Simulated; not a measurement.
Take TaC in the rock salt structure (space group Fm-3m, No. 225; a = 4.476 Å; relaxed with 0.1 eV smearing) as the base. Axes: x, y, z lie along the cube axes.

The values are results of plane-wave PAW DFT at the PBE level (unnamed code 420 eV), no SOC, earlier PAW set, not measurements.

Before the change:

The volume per atom is 11.21 Å³.

Now apply this change: uniaxial stress, 5 GPa tension along z; all other stress components relax to zero.

**Question.** Predict the new volume per atom, mean lateral Poisson ratio and energy relative to the base.

**Answer.** The volume per atom increases by 0.06 Å³ (11.21 Å³ → 11.27 Å³); the mean lateral Poisson ratio comes out as 0.14; the energy goes up by 1.3 meV/atom.

Load acts through the strain it causes; cell and atoms are relaxed under it. Beyond what the load breaks, stability against distortions was not tested. All final runs are without spin polarisation. An odd electron count without spin: TaC.
